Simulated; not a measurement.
A periodic model of amorphous silicon oxynitride (Si₂₄O₃₆N₈):

```
N2O9Si6
1.0
    9.88475     0.35931     0.05621
    0.35931     9.48937    -0.36237
    0.05621    -0.36237     9.83748
Si O N
24 36 8
Direct
  0.90269   0.62024   0.46152
  0.93765   0.15558   0.24840
  0.89599   0.05016   0.91596
  0.35011   0.70930   0.32899
  0.46325   0.44689   0.44968
  0.72482   0.72973   0.11542
  0.67306   0.20550   0.42488
  0.34739   0.32432   0.72158
  0.85858   0.34818   0.63638
  0.66831   0.92198   0.75563
  0.48987   0.18367   0.24770
  0.09613   0.12844   0.69325
  0.96366   0.91643   0.15759
  0.52909   0.29592   0.98365
  0.01406   0.43172   0.19575
  0.62608   0.66959   0.38425
  0.87041   0.72761   0.84355
  0.80155   0.45435   0.95684
  0.31315   0.41632   0.19899
  0.14350   0.80768   0.55230
  0.26217   0.80720   0.05758
  0.63769   0.17180   0.72048
  0.50851   0.96548   0.01751
  0.18565   0.62928   0.79139
  0.02843   0.11182   0.84291
  0.92165   0.40736   0.06204
  0.60737   0.85788   0.09991
  0.92296   0.87499   0.92365
  0.24427   0.19677   0.70633
  0.33365   0.25421   0.25937
  0.58232   0.54981   0.48845
  0.22838   0.70730   0.65552
  0.83775   0.39369   0.79895
  0.16494   0.46632   0.14591
  0.85246   0.80516   0.18590
  0.26007   0.71461   0.91429
  0.03982   0.28055   0.26310
  0.40466   0.35913   0.56870
  0.34177   0.71158   0.16564
  0.53218   0.92218   0.85787
  0.11687   0.97143   0.61301
  0.95526   0.55219   0.31006
  0.67073   0.37229   0.00239
  0.57083   0.08395   0.35851
  0.80283   0.22197   0.33270
  0.59607   0.02268   0.63713
  0.25786   0.46675   0.78275
  0.11038   0.84124   0.11371
  0.88037   0.48420   0.55056
  0.66237   0.62241   0.22156
  0.41413   0.40594   0.06527
  0.00702   0.72844   0.52325
  0.99043   0.00563   0.30891
  0.02000   0.63249   0.80875
  0.76468   0.72162   0.44520
  0.48897   0.77590   0.38618
  0.22775   0.80316   0.40915
  0.34735   0.94801   0.05102
  0.99222   0.23575   0.61255
  0.56177   0.32670   0.34384
  0.49677   0.27000   0.80913
  0.90825   0.07808   0.09005
  0.78487   0.63551   0.96779
  0.74761   0.08185   0.82775
  0.71004   0.25990   0.58952
  0.76425   0.77553   0.72428
  0.53301   0.14259   0.07868
  0.35342   0.52568   0.34153
```

Methods: PBE, scalar-relativistic without spin-orbit coupling; r2SCAN, scalar-relativistic without spin-orbit coupling. Neutral PBE cell, relaxed on the zone centre alone; sampling for its pressure and energy: a 2×2×2 Γ-centred mesh; Fermi-Dirac width 0.02 eV; no spin polarisation.

The cell was made by melting and quenching with the CHGNet potential and then relaxed with DFT. O and N atoms were pushed apart during the dynamics, to hinder bonds among them. The hot cell started wider than the set density and was brought back towards it in steps. It is the lowest in DFT energy of 2 quenches. It is a model cell: composition and starting density were chosen by hand, and all elements were melted together. No dispersion term was used. The simulated quench is rapid and tends to freeze in more defects than a deposited or slowly cooled glass has. A cell of this size samples the disorder only roughly. Volume and shape were free in the relaxation.

Give the pressure and the spacing of the highest filled and lowest empty levels.


```json
{
 "Pressure on a 2×2×2 Γ-centred mesh": "0.3 kbar",
 "Largest force and stress component on that mesh (the relaxation ran on the zone centre alone)": "0.03 eV/Å and 0.0 GPa",
 "Level gap on a 2×2×2 Γ-centred mesh (PBE)": "2.89 eV",
 "Level gap at the zone centre (PBE)": "2.89 eV",
 "Level gap at the zone centre (r2SCAN)": "3.42 eV",
 "Distance between the nearest levels spread over more than a fifth of the atoms or a third of the atoms of their main element (six at least) (PBE, zone centre)": "4.41 eV"
}
```

At PBE and the zone centre, how localised are the states just below and above the Fermi level (participation number: the atoms over which a state spreads)?

The highest filled state is spread over 2.3 atoms' worth, largest on N66, with weights by element (charge in smoothed Voronoi cells) N 0.78, Si 0.11, O 0.10. The lowest empty state is spread over 20.9 atoms' worth, largest on Si11, with weights by element (charge in smoothed Voronoi cells) O 0.45, Si 0.41, N 0.14.

At PBE the levels at the filled edge of the gap are localised (band-tail or defect states), and the nearest spread-out levels lie 4.4 eV apart at the zone centre.

Neighbours within Si-Si 2.60 Å, Si-O 1.94 Å, Si-N 2.04 Å, O-O 1.58 Å, O-N 1.64 Å, N-N 1.70 Å count as bonded. Two cations that share two anions don't count as bonded, nor two that share one unless they lie closer than Si-Si 2.38 Å.

A PBE run started with 1 μB on atoms that lack a bond or may hold spare charge lost its moments; other starts weren't tried.
